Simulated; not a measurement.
Base system: Mg₂Sn (space group Fm-3m, No. 225; a = 6.7617 Å).

Method: r2SCAN/PAW, scalar-relativistic without spin-orbit coupling.

One change was made to it. Results:

```tsv
quantity	base	after
density	3.59 g/cm³	5.47 g/cm³
band gap	0.20 eV	zero
```

Problem. Name the change that was made.
A) pressure 45 GPa
B) pressure 18 GPa
C) pressure 9 GPa
D) pressure 1.8 GPa

Solution. A, pressure 45 GPa. For comparison, the band gap in the other runs: pressure 18 GPa gives 0.14 eV; pressure 1.8 GPa gives 0.26 eV; pressure 9 GPa gives 0.26 eV.

Load acts through the strain it causes; cell and atoms are relaxed under it. Stability against distortions was not tested. Competing high-pressure phases were not computed.
